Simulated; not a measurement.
A self-consistent single point of Na2MgCu2O4 (Amm2, 9 atoms in the cell) with the unnamed code.

Method: LDA (PW92), default PAW files made with PBE (plane waves; the unnamed code).

```
Na2Mg(CuO2)2
1.0
    5.47662     0.00000     0.00000
    0.00000     1.79775     5.29524
    0.00000    -1.79775     5.29524
Na Mg Cu O
2 1 2 4
Direct
  0.00000   0.33908   0.33908
  0.50000   0.71223   0.71223
  0.00000   0.67853   0.67853
  0.00000   0.99616   0.99616
  0.50000   0.98777   0.98777
  0.23166   0.86704   0.86704
  0.76834   0.86704   0.86704
  0.22996   0.12749   0.12749
  0.77004   0.12749   0.12749
```
Moments meant for the start (each program seeds them in its own way; μB, in the order of the atoms Na Na Mg Cu Cu O O O O): 0.0 0.0 0.0 1.0 1.0 0.0 0.0 0.0 0.0.

Reference input (self-consistent single point, DFT, LDA (PW92), plane waves, default PAW files made with PBE): basis.ecutwfc = 30.9 Ry; kpoints.mp_grid.grid = 4 6 6; hamiltonian.xc = lda; hamiltonian.pseudopotentials = {kind: paw} (the program's default PAW files); magnetization.spin_polarized = true; scf.occupations.method = gaussian; scf.occupations.width = 0.0073 Ry. This run's input differs from it in these lines:

Unnamed-code input:
```diff
@@ -26,3 +26,3 @@
 scf:
-  occupations: { method: gaussian, width: 0.0073 Ry }
+  occupations: { method: methfessel_paxton, width: 0.022 Ry }
 output:
```

Output, abridged:

```
SCF iter   1: F=—  HF=-20168.208486 eV  |F-HF|=—  |Δ(HF+E_count)|=         —  Δρ=7.07e-2 (↑7.07e-2 ↓6.24e-2)  dr2=7.40e0  dr2_m=2.04e0  M=0.731 μB ∫|m|=0.845 μB  β_m=0.30  ethr=3.10e-3  ⟨swp⟩=5.7  Hψ=15464  notcnv=0
all-band conjugate gradients solve this SCF's bands
preconditioner: auto → Kerker (q_TF=auto, 2.662 Å⁻¹)
spin=Collinear: Kerker preconditioning applied to the charge; magnetization (m = ρ↑ − ρ↓) channel mixes plain (no charge-response kernel on spin).
   [... lines left out ...]
SCF iter  23: F=—  HF=-20166.797699 eV  |F-HF|=—  |Δ(HF+E_count)|=   3.57e-8  S|Δr|=    0.00e0  Δρ=8.54e-6 (↑4.95e-6 ↓8.54e-6)  dr2=1.23e-7  dr2_m=6.53e-9  M=1.153 μB ∫|m|=1.265 μB  β_m=0.72  ethr=1.47e-10  ⟨swp⟩=2.0  Hψ=7564  notcnv=0
SCF iter  24: F=-20166.797699 eV  HF=-20166.797699 eV  |F-HF|=4.53e-9  |Δ(HF+E_count)|=   2.04e-8  S|Δr|=    0.00e0  Δρ=1.56e-6 (↑1.16e-6 ↓1.56e-6)  dr2=5.42e-9  dr2_m=5.34e-10  M=1.153 μB ∫|m|=1.265 μB  ethr=1.11e-10  ⟨swp⟩=3.2  Hψ=11734  notcnv=0
SCF 1 converged in 24 iterations: F = -20166.797699 eV  dr2 = 5.42e-9
Stability not checked (fill_not_monotonic)
Magnetization: 1.1526 μB (45.5763 up, 44.4237 down)
Absolute magnetization: 1.2534 μB (∫|ρ↑−ρ↓|, with the PAW one-centre terms)
Spin contamination: 0.0024 ħ² per cell (⟨S²⟩ above its minimum at these occupations)
Per-site moments (μB) at R_I (Å): [(-0.0005890929318700901, 0.915827367959865), (0.0039138323456006695, 0.9082231724993005), (-0.0002152123204016086, 0.9324868771733399), (0.32661112191345976, 0.7694575820414751), (0.30642151278703794, [...]
Free energy (F): -20166.797699 eV
Internal energy: -20166.789953 eV  (E = F + TS)
   [... lines left out ...]
Fermi energy:    8.303956 eV
   [... lines left out ...]
  atom   9  O     -0.03113621     0.00000000    -0.08067988
--- Stress (GPa, compression-positive) ---
       -1.789425       0.000000       0.000000
        0.000000      -1.147227      -0.000000
        0.000000      -0.000000      -1.844359
  P = ⅓ Tr σ = -1.5937 GPa (-15.937 kbar)
  The stress holds the Pulay correction. Without it, at fixed plane waves, as pw.x and ABINIT print it: P = -2.2671 GPa
```

The run converged in 24 iterations. Against the reference run the free energy stays essentially unchanged (within 1 meV/atom), the pressure stays at -1.59 GPa, the largest force goes from 0.109 to 0.114 eV/Å and the size of the net moment stays at 0.13 μB/atom.

The starting cell comes from a database of computed structures (which also holds hypothetical and non-ambient phases and stackings), without a prior relaxation at this level. Its lattice was rescaled by a random factor within 2.5 % of one. The magnetic order is the one reached from the typed start; others were not searched systematically. The unnamed code's pressure includes its estimate of the finite-basis (Pulay) stress. Without the estimate this run gives -2.27 GPa. The run gives no clean gap (levels at the Fermi energy touch, overlap or are partly filled at this smearing), which alone does not show that the compound is a metal.

Cost on one core of a shared machine: roughly 50 s.
